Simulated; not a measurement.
The parent structure is BAs in the zinc blende structure (space group F-43m, No. 216; a = 4.784 Å). Axes: x, y, z lie along the cube axes.

The values are results of r2SCAN, PAW, 500 eV (without spin-orbit coupling), not measurements.

A first run, uniaxial strain ε_xx = +1.28 %, gives secant values C11 ≈ 280 GPa and C12 ≈ 62 GPa from its stress. A second run applies isotropic strain −0.71 %.

Problem. What does linear elasticity predict for the bulk modulus −ΔP/(ΔV/V₀) in the second run, and what does the run give?

Solution. Linear elasticity: (C11 + 2 C12)/3 = 130 GPa. The run gives 150 GPa; part of the difference is rounding to two figures. The rest is mainly nonlinear: the first run stretches the crystal, while the second compresses and so stiffens it.

Stability against distortions was not tested.
